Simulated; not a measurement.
Cell and atoms of amorphous As₃₀Te₄₅: The frame is taken from the quench, at a set temperature of 405 K (mean kinetic temperature of the ramp that ends there 463 K), run with the CHGNet potential and a short-range wall. The volume is set by the preparation, not predicted. It is a model cell: composition and starting density were chosen by hand, and all elements were melted together. Levels lie close to the Fermi energy in this frame, and no moments were tried. The stretch lasted under a few ps.

```
As2Te3
1.0
   13.57367     0.00000     0.00000
    0.00000    13.57367     0.00000
    0.00000     0.00000    13.57367
As Te
30 45
Direct
  0.58215   0.60768   0.07639
  0.11342   0.04928   0.50459
  0.86654   0.63728   0.67785
  0.52705   0.34395   0.73300
  0.61503   0.66402   0.28173
  0.09970   0.08498   0.90428
  0.24827   0.98323   0.06529
  0.51708   0.20083   0.62255
  0.22315   0.60851   0.27803
  0.63810   0.27240   0.51560
  0.43362   0.75382   0.27975
  0.72024   0.64303   0.98180
  0.58323   0.57358   0.44634
  0.03321   0.65562   0.24005
  0.41979   0.59684   0.39594
  0.26992   0.99708   0.89127
  0.00539   0.36537   0.50173
  0.58603   0.08681   0.74908
  0.60769   0.22354   0.86488
  0.16963   0.57492   0.93712
  0.10949   0.02954   0.69786
  0.07547   0.96686   0.04938
  0.71804   0.19372   0.25315
  0.36279   0.60003   0.81551
  0.79865   0.56064   0.82557
  0.72629   0.32918   0.76812
  0.64645   0.41660   0.36416
  0.82781   0.85717   0.63760
  0.80548   0.45153   0.29717
  0.26994   0.98790   0.54432
  0.57035   0.26404   0.12824
  0.87025   0.61270   0.41911
  0.57320   0.43518   0.00827
  0.04999   0.77939   0.05514
  0.31936   0.42094   0.96115
  0.64977   0.78680   0.84187
  0.27349   0.49695   0.64764
  0.91622   0.28174   0.33445
  0.76372   0.80946   0.40092
  0.64291   0.81729   0.64258
  0.80185   0.73442   0.22034
  0.24354   0.02817   0.33079
  0.26124   0.19104   0.43624
  0.39369   0.00658   0.70525
  0.03204   0.49976   0.79290
  0.24748   0.77767   0.18638
  0.92889   0.38061   0.90977
  0.19612   0.28208   0.67725
  0.80480   0.05459   0.64443
  0.80309   0.46818   0.10119
  0.90862   0.82678   0.83597
  0.28121   0.78183   0.68587
  0.34047   0.25450   0.81705
  0.04634   0.47197   0.05704
  0.12537   0.18908   0.06072
  0.34790   0.76454   0.48780
  0.39811   0.71936   0.95148
  0.05013   0.81257   0.34995
  0.08952   0.54985   0.52536
  0.71490   0.04094   0.13120
  0.97746   0.99331   0.28223
  0.20290   0.75920   0.87268
  0.54294   0.91199   0.14501
  0.49696   0.01637   0.93057
  0.37672   0.38678   0.30879
  0.81012   0.07274   0.40069
  0.69141   0.58722   0.65956
  0.55001   0.17054   0.37795
  0.51034   0.93161   0.35611
  0.14595   0.42591   0.35774
  0.84504   0.38180   0.61093
  0.95080   0.13758   0.74608
  0.86639   0.95677   0.98464
  0.29726   0.31020   0.13198
  0.03278   0.85662   0.63502
```

Calculation: PBE-D3(BJ), scalar-relativistic without spin-orbit coupling, PAW (unnamed code default set, large-core Te) (plane waves to 420 eV). Sampling: the zone centre alone; Fermi-Dirac width 0.05 eV; no spin polarisation. One k-point is coarse where levels lie close to the Fermi energy, as here: forces can move by some tenths of an eV/Å on a denser mesh.

Q: What static pressure (without the ions' kinetic part) does the frame have on this sampling and cutoff?

A: -0.38 GPa

Q: Give the DFT forces beside those of the CHGNet potential, and the mean absolute difference of the components.

A: 
| atom | Fx | Fy | Fz | Fx CHGNet | Fy CHGNet | Fz CHGNet |
|---|---|---|---|---|---|---|
| As1 | -1.33 | 1.10 | 0.72 | -0.50 | 0.38 | 0.56 |
| As2 | -0.92 | 0.77 | 0.49 | -0.45 | 0.34 | 0.03 |
| As3 | 1.25 | 0.55 | -0.27 | 0.86 | 0.33 | 0.07 |
| As4 | 1.04 | -0.17 | 0.96 | 0.38 | -0.23 | 0.35 |
| As5 | 0.17 | -0.15 | -0.36 | -0.26 | -0.01 | 0.07 |
| As6 | 0.24 | -0.12 | -0.50 | 0.11 | -0.05 | -0.48 |
| As7 | 1.56 | 0.31 | 1.08 | 0.57 | 0.04 | 0.28 |
| As8 | -0.94 | 0.16 | -0.19 | -0.35 | 0.06 | 0.07 |
| As9 | -1.19 | -0.15 | -0.44 | -0.56 | 0.04 | -0.11 |
| As10 | 0.99 | 0.22 | -0.39 | 0.45 | 0.27 | -0.28 |
| As11 | 0.52 | 0.48 | 0.26 | 0.44 | -0.09 | 0.17 |
| As12 | 1.05 | 1.02 | -0.55 | 0.55 | 0.51 | -0.32 |
| As13 | 1.68 | 0.01 | -0.13 | 0.85 | -0.06 | -0.24 |
| As14 | 0.33 | -0.69 | -0.04 | 0.51 | 0.11 | 0.05 |
| As15 | -1.47 | -0.21 | -0.12 | -0.90 | -0.07 | -0.40 |
| As16 | 0.31 | -0.01 | 0.05 | 0.31 | 0.30 | -0.21 |
| As17 | 0.04 | -0.52 | 0.08 | 0.11 | -0.14 | 0.02 |
| As18 | 0.59 | -0.98 | 0.05 | 0.14 | -0.09 | 0.15 |
| As19 | -0.26 | 0.43 | -0.15 | 0.23 | 0.30 | -0.37 |
| As20 | 0.01 | -0.93 | -0.66 | -0.10 | -0.50 | -0.02 |
| As21 | -0.40 | -0.05 | -0.54 | 0.17 | -0.06 | -0.46 |
| As22 | -1.27 | 0.91 | 0.55 | -0.61 | 0.44 | 0.38 |
| As23 | -0.42 | -0.08 | 0.34 | 0.06 | 0.02 | 0.14 |
| As24 | -0.41 | -0.86 | -0.92 | -0.22 | -0.38 | -0.33 |
| As25 | -0.57 | -0.57 | -0.07 | 0.11 | -0.37 | 0.29 |
| As26 | -0.52 | 0.35 | -0.08 | -0.73 | -0.25 | 0.32 |
| As27 | -1.50 | -0.27 | 0.20 | -0.50 | -0.08 | 0.22 |
| As28 | 1.07 | -0.33 | 0.32 | 0.31 | -0.08 | -0.04 |
| As29 | 0.83 | 0.18 | 0.46 | 0.25 | 0.09 | 0.16 |
| As30 | 1.14 | -0.75 | -0.33 | 0.42 | -0.09 | -0.30 |
| Te31 | -0.36 | 0.04 | -0.09 | 0.04 | -0.07 | 0.11 |
| Te32 | 0.69 | -0.45 | 0.36 | 0.01 | 0.06 | -0.06 |
| Te33 | 0.02 | -1.31 | -0.28 | -0.06 | -0.46 | -0.20 |
| Te34 | -0.09 | -1.35 | 0.09 | -0.23 | -0.78 | 0.30 |
| Te35 | 0.22 | 0.56 | -0.57 | -0.05 | 0.21 | -0.27 |
| Te36 | -0.06 | 0.18 | 1.61 | -0.01 | -0.10 | 0.50 |
| Te37 | -0.54 | -0.37 | -0.39 | -0.14 | -0.20 | 0.07 |
| Te38 | -0.10 | 0.10 | 0.17 | -0.09 | -0.10 | -0.02 |
| Te39 | -0.32 | 0.66 | 1.24 | -0.06 | -0.03 | 0.22 |
| Te40 | -1.92 | -0.11 | -0.53 | -0.75 | 0.06 | -0.22 |
| Te41 | -0.36 | 0.04 | -1.52 | 0.04 | -0.05 | -0.28 |
| Te42 | 0.70 | -1.38 | -1.09 | 0.00 | -0.53 | -0.32 |
| Te43 | -0.36 | 0.82 | 0.94 | -0.01 | 0.42 | 0.56 |
| Te44 | 0.21 | 0.35 | -0.02 | 0.03 | -0.05 | 0.28 |
| Te45 | 1.67 | 0.92 | -0.87 | 0.61 | 0.60 | -0.29 |
| Te46 | 0.31 | 0.61 | -0.91 | 0.11 | -0.10 | 0.01 |
| Te47 | -0.79 | -0.55 | 0.47 | -0.46 | -0.59 | 0.38 |
| Te48 | 0.04 | 0.52 | -0.07 | 0.15 | 0.30 | -0.03 |
| Te49 | -1.21 | 0.22 | -0.64 | -0.65 | -0.03 | -0.40 |
| Te50 | 0.30 | 0.02 | -0.26 | -0.11 | 0.11 | -0.04 |
| Te51 | -0.43 | -0.18 | -0.35 | 0.00 | -0.03 | -0.05 |
| Te52 | 0.55 | -0.08 | -1.13 | 0.27 | -0.17 | -0.43 |
| Te53 | -0.08 | -0.34 | -0.07 | -0.05 | 0.17 | -0.07 |
| Te54 | -0.19 | -0.29 | 1.08 | 0.01 | 0.06 | 0.18 |
| Te55 | -0.26 | 0.36 | 0.49 | 0.13 | 0.21 | 0.39 |
| Te56 | 0.43 | -0.13 | -0.41 | 0.11 | -0.04 | -0.16 |
| Te57 | 0.69 | 0.84 | 1.27 | 0.33 | 0.12 | 0.32 |
| Te58 | 0.14 | 0.57 | 0.67 | -0.03 | 0.01 | -0.01 |
| Te59 | 0.33 | -0.14 | 0.39 | 0.31 | -0.02 | 0.02 |
| Te60 | -0.21 | -0.05 | -0.41 | 0.03 | -0.13 | -0.14 |
| Te61 | -0.26 | 0.15 | -0.20 | -0.15 | 0.04 | 0.17 |
| Te62 | -1.08 | 1.10 | 1.04 | -0.22 | 0.22 | 0.18 |
| Te63 | -0.11 | 0.46 | -0.01 | -0.04 | 0.12 | 0.21 |
| Te64 | -0.54 | -0.26 | -0.01 | -0.09 | 0.01 | -0.12 |
| Te65 | 0.27 | 0.17 | 0.26 | -0.04 | 0.19 | -0.07 |
| Te66 | 0.60 | -0.48 | -0.07 | 0.27 | 0.07 | -0.25 |
| Te67 | -1.27 | -0.40 | -0.11 | -1.14 | -0.31 | -0.32 |
| Te68 | 0.15 | -0.23 | -0.60 | 0.00 | -0.12 | -0.16 |
| Te69 | -0.04 | -0.39 | -0.23 | -0.02 | -0.08 | -0.30 |
| Te70 | 0.39 | 0.07 | -0.22 | 0.11 | 0.22 | -0.03 |
| Te71 | -0.21 | 0.13 | 0.01 | -0.10 | -0.13 | -0.20 |
| Te72 | 0.74 | 0.31 | 0.69 | 0.41 | 0.45 | 0.42 |
| Te73 | -0.53 | 0.09 | -0.06 | -0.20 | 0.13 | 0.10 |
| Te74 | 0.06 | -0.59 | 0.65 | -0.01 | -0.19 | 0.32 |
| Te75 | 1.14 | 0.15 | -0.11 | 0.12 | -0.10 | -0.08 |
(forces in eV/Å)
Mean absolute difference 0.350 eV/Å against an r.m.s. DFT component of 0.64 eV/Å.
